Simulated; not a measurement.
Take HfO2 in the fluorite structure (space group Fm-3m, No. 225; a = 5.0438 Å) as the base. Axes: x, y, z lie along the cube axes.

Method: DFT with PBEsol, PAW potentials and a 420 eV plane-wave cutoff, spin-orbit coupling left out.

Perturbation: the cell is compressed by 2.00 % along z with no lateral relaxation, atoms relaxed at fixed cell.

Predict the stress tensor and what it implies for the stiffness.

Stress of the strained cell less that of the base (GPa, compression positive):
```
   2.37    0.00    0.00
   0.00    2.37    0.00
   0.00    0.00   12.05
```

Then −Δσ_ii/ε with ε = -0.0200 gives secant stiffness values (nonlinear terms included at this strain): C33 ≈ 602 GPa, C13 ≈ 118 GPa and C23 ≈ 118 GPa.

As a check, the harmonic strain energy −½ V₀ Δσ:ε is 8.0 meV/atom; the computed energy rise is 8.0 meV/atom.

No phonon test of stability was made. This is not the structure that HfO2 has at room temperature and ambient pressure.
